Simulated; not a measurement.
How the band gap of cubic perovskite RbZnF₃ moves with the method

No measured gap is used here. Where a row doesn't say "indirect", the kind of gap is not given.

```
level (code)                value (eV)  cell (Å³/atom)
---------------------  ---------------  --------------
LDA+SOC       3.60 (indirect)           14.01
BLYP                     3.91           14.01
PBEsol+SOC    3.68 (indirect)           14.01
RPBE                     4.03           14.01
PBE-D3(BJ)               3.77           14.35
rVV10                    3.54           14.35
r²SCAN+SOC    4.62 (indirect)           14.01
HSE06+SOC     6.31 (indirect)           14.01
PBE0                     7.05           14.01
r²SCAN0                  7.62           14.01
Hartree–Fock            17.19           14.01
```

Computed values are for a static lattice. Levels without +SOC have no spin–orbit coupling; where heavier elements are present it shifts gaps, mostly down, and can invert bands.  PBE-D3(BJ), rVV10: the gap is read on the k mesh or supercell of the run alone and can be too large. Values are at the measured cell; PBE-D3(BJ) at the level's own relaxed cell; rVV10 at practically the same cell as PBE-D3(BJ), which should not be read as rVV10's own prediction of the volume. Cutoffs and k meshes differ between the levels. The program's density-functional and Hartree–Fock values are scalar-relativistic unless marked +SOC, with PAW data made under PBE.

The program is an electronic-structure code.
